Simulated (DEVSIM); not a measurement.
Device: isotype n-n heterojunction Al0.2Ga0.8N/GaN, at 350 K.

Layer 1 from the left is Al0.2Ga0.8N, thickness (μm) 0.400, Nd (cm⁻³) 5.5e16, τn (s) 5.8e-10, τp (s) 5.8e-10. Layer 2 from the left is GaN, thickness (μm) 0.110, Nd (cm⁻³) 3.2e16, τn (s) 5.8e-10, τp (s) 5.8e-10.

Left contact: ohmic. Right contact: ohmic. Voltage is applied to the left contact. Recombination: SRH at mid-gap, Auger. Mobility is μmin + (μ − μmin)/(1 + (N/Nref)^α).

This is a model device: material constants are rounded textbook-type values typed into the input, and sizes, dopings and lifetimes were drawn at random. Values at 300 K; Nc and Nv go as T^1.5, mobilities as T to minus their exponent, the gap by Varshni's rule with the affinity fixed.

Al0.2Ga0.8N: gap (eV) 3.804, affinity (eV) 3.838, permittivity 9.38, Nc (cm⁻³) 2.3e18, Nv (cm⁻³) 4.6e19, μn (cm²/Vs) 624, μp (cm²/Vs) 30, μn,min 55, μp,min 3, Nref,n 2e17, Nref,p 3e17, αn 1, αp 2, T exponent of μn 1.5, T exponent of μp 2, Cn (cm⁶/s) 1e-30, Cp (cm⁶/s) 1e-30, Varshni α (eV/K) 0.00091, Varshni β (K) 830. GaN: gap (eV) 3.43, affinity (eV) 4.1, permittivity 9.5, Nc (cm⁻³) 2.3e18, Nv (cm⁻³) 4.6e19, μn (cm²/Vs) 1200, μp (cm²/Vs) 100, μn,min 55, μp,min 3, Nref,n 2e17, Nref,p 3e17, αn 1, αp 2, T exponent of μn 1.5, T exponent of μp 2, Cn (cm⁶/s) 1e-30, Cp (cm⁶/s) 1e-30, Varshni α (eV/K) 0.00091, Varshni β (K) 830.

DEVSIM, 1D drift-diffusion, Boltzmann statistics, complete ionisation; no tunnelling, impact ionisation, image-force lowering or self-heating. Band offsets follow the typed affinities; no thermionic-emission limit at abrupt steps, no polarisation charge.

### Question
What does the simulation give for the potential step across the device at zero bias?

### Answer
potential step across the device at zero bias 0.278 V.
